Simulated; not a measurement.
Consider the following.

```
SrO
1.0
    0.00000     2.59746     2.57148
    2.59746     0.00000     2.57148
    2.59746     2.59746     0.00000
Sr O
1 1
Direct
  0.00000   0.00000   0.00000
  0.50000   0.50000   0.50000
```

No spin polarisation.

Level of theory: DFT with PBE, PAW potentials and a 420 eV plane-wave cutoff, spin-orbit coupling left out. k-mesh 11×11×11 (Γ-centred); smearing 0.05 eV (Fermi–Dirac).

Predict the electron mass, smallest direct gap, band gap and stress.


- Electron mass: 1.2 mₑ along k, 0.41 mₑ across (at X)
- Smallest direct gap: 3.40 eV
- Band gap: 3.28 eV
- Stress (xx, yy, zz, yz, xz, xy; compression positive): (0.48, 0.48, 1.71, 0.00, 0.00, 0.00) GPa

The cells carry an imposed strain or load. Effective masses come from finite differences of ±0.01 Å⁻¹. Along k means along the line from Γ to the band edge. No phonon test of stability was made. The cell was made from SrO in the rock salt structure (space group Fm-3m, No. 225) by this change: uniaxial strain ε_zz = −1.00 %.
